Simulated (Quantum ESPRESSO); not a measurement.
Input and output of a self-consistent single point for SiRu (P2_13, 8 atoms in the cell) (Quantum ESPRESSO).

Method of the run: PBE, GBRV 1.5 ultrasoft (PBE) pseudopotentials (plane waves; Quantum ESPRESSO).

```yaml
crystal:
  lattice:
    - [4.70860, 0.00000, 0.00000]
    - [0.00000, 4.70860, 0.00000]
    - [0.00000, 0.00000, 4.70860]
  atoms:
    - { symbol: Si, position: [0.16242, 0.33758, 0.66242] }
    - { symbol: Si, position: [0.33758, 0.66242, 0.16242] }
    - { symbol: Si, position: [0.66242, 0.16242, 0.33758] }
    - { symbol: Si, position: [0.83758, 0.83758, 0.83758] }
    - { symbol: Ru, position: [0.87059, 0.62941, 0.37059] }
    - { symbol: Ru, position: [0.62941, 0.37059, 0.87059] }
    - { symbol: Ru, position: [0.37059, 0.87059, 0.62941] }
    - { symbol: Ru, position: [0.12941, 0.12941, 0.12941] }
```

Reference input (self-consistent single point, DFT, PBE, plane waves, GBRV 1.5 ultrasoft (PBE) pseudopotentials): ecutwfc = 40 Ry; ecutrho = 320 Ry; occupations = smearing; smearing = gaussian; degauss = 0.00147 Ry; potentials = {Si: si_pbe_v1.uspp.F.UPF, Ru: ru_pbe_v1.2.uspp.F.UPF}; K_POINTS = automatic 7 7 7 0 0 0; conv_thr = 1e-09 Ry; mixing_beta = 0.7. This run's input differs from it in these lines:

```diff
@@ -37,3 +37,3 @@
 K_POINTS {automatic}
-7 7 7  0 0 0
+9 9 9  0 0 0
```

Output (repeated stretches shortened):

```
     Self-consistent Calculation

     iteration #  1     ecut=    40.00 Ry     beta= 0.70

---- Real-time Memory Report at c_bands before calling an iterative solver
           262 MiB given to the printing process from OS
           151 MiB allocation reported by mallinfo(arena+hblkhd)
------------------

     negative rho (up, down):  3.029E-01 0.000E+00

     total energy              =    -811.77599935 Ry
     estimated scf accuracy    <       7.32766207 Ry

     iteration #  2     ecut=    40.00 Ry     beta= 0.70

---- Real-time Memory Report at c_bands before calling an iterative solver
   [... lines left out ...]
           383 MiB given to the printing process from OS
           177 MiB allocation reported by mallinfo(arena+hblkhd)
------------------

     negative rho (up, down):  3.023E-01 0.000E+00

     total energy              =    -815.79193526 Ry
     estimated scf accuracy    <          8.4E-09 Ry

     iteration # 10     ecut=    40.00 Ry     beta= 0.70

---- Real-time Memory Report at c_bands before calling an iterative solver
           384 MiB given to the printing process from OS
           178 MiB allocation reported by mallinfo(arena+hblkhd)
------------------

     negative rho (up, down):  3.023E-01 0.000E+00
     End of self-consistent calculation

     the Fermi energy is    18.3570 ev

!    total energy              =    -815.79193526 Ry
     estimated scf accuracy    <          3.1E-10 Ry
     smearing contrib. (-TS)   =      -0.00000000 Ry
     internal energy E=F+TS    =    -815.79193526 Ry

     convergence has been achieved in  10 iterations

     negative rho (up, down):  3.023E-01 0.000E+00

     Forces acting on atoms (cartesian axes, Ry/au):

     atom    1 type  1   force =    -0.00129076    0.00129076   -0.00129076
     atom    2 type  1   force =     0.00129076   -0.00129076   -0.00129076
     atom    3 type  1   force =    -0.00129076   -0.00129076    0.00129076
     atom    4 type  1   force =     0.00129076    0.00129076    0.00129076
     atom    5 type  2   force =    -0.00209437    0.00209437   -0.00209437
   [... lines left out ...]
     Total force =     0.008522     Total SCF correction =     0.000029
   [... lines left out ...]

     negative rho (up, down):  3.023E-01 0.000E+00
          total   stress  (Ry/bohr**3)                   (kbar)     P=       39.97
   0.00027174   0.00000000   0.00000000           39.97        0.00        0.00
   0.00000000   0.00027174   0.00000000            0.00       39.97        0.00
   0.00000000   0.00000000   0.00027174            0.00        0.00       39.97

   JOB DONE.
```

The run converged in 10 iterations. Against the reference run the free energy hardly moves (within 1 meV/atom), the pressure stays at 4.00 GPa, the largest force stays at 0.093 eV/Å and the gap on the mesh goes from 0.274 to 0.230 eV.

The starting cell comes from a database of computed structures (which also holds hypothetical and non-ambient phases and stackings), without a prior relaxation at this level. Spin polarisation is off. With a pressure of about 4 GPa the cell is away from its equilibrium volume at this level.

Cost on one core of a shared machine: roughly 3 min.
